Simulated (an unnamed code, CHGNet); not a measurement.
## Ladder of methods for the lattice constant a of AlB2-type AlB₂

Reference value: 3.006 Å (measured, 300 K, not corrected to a static lattice, Al-deficient sample, Al0.89B2; as tabulated in Loa et al. (2002), arXiv:cond-mat/0206051).

What do CHGNet-r²SCAN, LDA, PBE, r²SCAN, r²SCANh give, and how far is each from the reference?


| level (code) | value (Å) | difference (%) |
|---|---|---|
| CHGNet-r²SCAN | 3.001 | -0.17 |
| LDA (unnamed code) | 2.974 | -1.06 |
| PBE (unnamed code) | 3.007 | +0.03 |
| r²SCAN (unnamed code) | 2.993 | -0.43 |
| r²SCANh (unnamed code) | 2.989 | -0.57 |

The reference is not for a static lattice or low temperature, so close values are not ranked against it.

The reference isn't brought to a static lattice, while the calculations are for one, so the differences are not the levels' errors alone.  Cutoffs and k meshes differ between the levels. The unnamed code's density-functional and Hartree–Fock values are scalar-relativistic unless marked +SOC, with PAW data made under PBE.

Machine-learned potentials (CHGNet-r²SCAN) are trained on DFT data: a solid inside that data is no test of them.

Differences are worked out from the printed values.

The unnamed code is an electronic-structure program.
